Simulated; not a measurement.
**BP with two functionals, 1 layer**

Start from BP in the zinc blende structure (space group F-43m, No. 216; a = 4.5483 Å). Axes: x, y, z lie along the cube axes.

(Cell as relaxed with PBE.)

Levels (PAW, earlier PAW set): PBE (420 eV, scalar-relativistic without spin-orbit coupling); r2SCAN (500 eV, no spin-orbit coupling).

Each level relaxes its own structure.

```csv
base,PBE,r2SCAN
volume per atom,11.76 Å³,11.67 Å³
lattice parameter a,8.595 bohr,8.573 bohr
band gap,1.25 eV,1.41 eV
```

The change: a free-standing slab of 1 layer (2 atoms, 2 a layer) is cut normal to [110], with 15 Å of vacuum and the in-plane cell held at bulk. Such a layer is not a connected sheet: it consists of separate flat zigzag B–P chains, in which each atom keeps two of its four bulk neighbours. The zero gap below belongs to these chains, not to a honeycomb BP monolayer.

| quantity | PBE | r2SCAN |
|---|---|---|
| shortest interatomic distance | 3.334 bohr | 3.316 bohr |
| band gap | zero | zero |

PBE's shortest interatomic distance lies 0.018 bohr above r2SCAN's (0.5 %); the two agree on the band gap. Neither level is exact; r2SCAN is the comparison here, not a measurement.

Whether these cells are dynamically stable was not tested. The final runs are not spin-polarised. A zero or small gap of BP can be the functional's error rather than a property of the material.
